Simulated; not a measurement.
A working input for Al2Pt (Fm-3m, 3 atoms in the cell) (DFT, PBE, plane waves, PAW files):

Input:
```yaml
crystal:
  lattice:
    - [0.000000, 2.987509, 2.987509]
    - [2.987509, 0.000000, 2.987509]
    - [2.987509, 2.987509, 0.000000]
  atoms:
    - { symbol: Al, position: [0.250000, 0.250000, 0.250000] }
    - { symbol: Al, position: [0.750000, 0.750000, 0.750000] }
    - { symbol: Pt, position: [0.000000, 0.000000, 0.000000] }
kpoints:
  mp_grid:
    grid: [13, 13, 13]
hamiltonian:
  xc: pbe
  pseudopotentials:
    paw: { folder: ./paw }
    kind: paw
scf:
  occupations:
    method: cold
    width: 0.136 eV
output:
  forces: true
  eigenvalues: true
  stress: true
```

The run converged in 8 iterations: free energy E − TS (on the zero of these files) -13602.3657 eV; Fermi level (on the code's own zero) 10.89 eV; pressure -1.90 GPa. Each of these slips is then made, one at a time:

(1)
```diff
-    grid: [13, 13, 13]
+    grid: [1, 1, 1]
```

(2)
```diff
-    method: cold
+    method: marzari
```

Q: Predict the outcome of each change.

A: 
(1) A single k-point for a small metallic cell. The run converged in 7 iterations without an error; against the sound input the free energy goes up by 5.33 eV/atom and the pressure goes from -1.90 to 44.36 GPa.

(2) A value that the program does not know. The program stopped before any SCF iteration.
```
Error: YAML parse error: error: line 20 column 13: unknown occupation method `marzari` (expected fermi_dirac | gaussian | methfessel_paxton | cold | fixed | tetrahedron | tetrahedron_uncorrected | explicit)
  --> <input>:20:13
   |
18 | scf:
19 |   occupations:
20 |     method: marzari
   |             ^ unknown occupation method `marzari` (expecte [...]
```

The starting cell comes from a database of computed structures (which also holds hypothetical and non-ambient phases and stackings), without a prior relaxation at this level. Its lattice was rescaled by a random factor within 2.5 % of one. Spin polarisation is off. The program's pressure includes its estimate of the finite-basis (Pulay) stress.

Left out of this page: 2 runs of the series outside the window shown, repeating another row's setting, or not comparable; 1 run of the series held back from this collection.
